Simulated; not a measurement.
## ZnSe: response to strain

Consider ZnSe in the zinc blende structure (space group F-43m, No. 216; a = 5.7330 Å). Axes: x, y, z lie along the cube axes.

Strains are applied to the cell and any free atomic positions relax.

Computed with plane-wave PAW DFT at the PBE level (unnamed code 420 eV), no spin-orbit coupling, earlier PAW set.

Candidates:
(a) isotropic strain −0.49 %
(b) uniaxial strain ε_yy = −1.76 %
(c) uniaxial strain ε_zz = −4.05 %
(d) isotropic strain +3.34 %
(e) isotropic strain +0.87 %

Notes on the quantities. energy relative to the base: free energy F.

Task: Order them by energy relative to the base, highest first.

Result: (d) isotropic strain +3.34 % (+37 meV/atom), (c) uniaxial strain ε_zz = −4.05 % (+9.9 meV/atom), (e) isotropic strain +0.87 % (+2.8 meV/atom), (b) uniaxial strain ε_yy = −1.76 % (+1.8 meV/atom), (a) isotropic strain −0.49 % (+0.9 meV/atom)

Whether these cells are dynamically stable was not tested.
